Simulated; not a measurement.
Consider Cd in the hcp (Mg type) structure (space group P6_3/mmc, No. 194; a = 2.946 Å, c = 5.603 Å).

Modification: full substitution Cd → Hg; the structure is relaxed again.

Levels (PAW): PBEsol (420 eV, no spin-orbit coupling); r2SCAN (500 eV, scalar-relativistic without spin-orbit coupling).

The geometry is relaxed with PBEsol. The Hg cell flattens strongly, to a = 3.473 Å and c = 4.598 Å; it is a hypothetical form, as solid mercury is rhombohedral.

```
Property          Result
---------------  -------
PBEsol pressure  0.0 GPa
```

Task: What does r2SCAN give at this geometry for the pressure?

Result: The pressure goes from zero to 3.3 GPa.

The other levels were not relaxed again; they use the same geometry. Swap products start from the parent's structure and symmetry; they can be hypothetical, and stability was not tested.
